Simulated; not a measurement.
Take NaCl in the rock salt structure (space group Fm-3m, No. 225) as the base.

```
CELL_PARAMETERS angstrom
      0.00000     2.84777     2.84777
      2.84777     0.00000     2.84777
      2.84777     2.84777     0.00000
ATOMIC_POSITIONS crystal
  Na 0.00000 0.00000 0.00000
  Cl 0.50000 0.50000 0.50000
```

Cartesian axes are those of the cell as printed.

The values are results of PBE (PAW, no spin-orbit coupling), not measurements.

The change: compressive biaxial strain of 3.00 % in the plane normal to [001], as in epitaxy on a mismatched substrate; the out-of-plane cell vector and the atoms relax.

Problem. Predict the new energy relative to the base.

Solution. The energy goes up by 7.9 meV/atom.

Problem. How does this affect the out-of-plane strain?

Solution. The out-of-plane strain comes out as +1.63 %.

Whether these cells are dynamically stable was not tested.
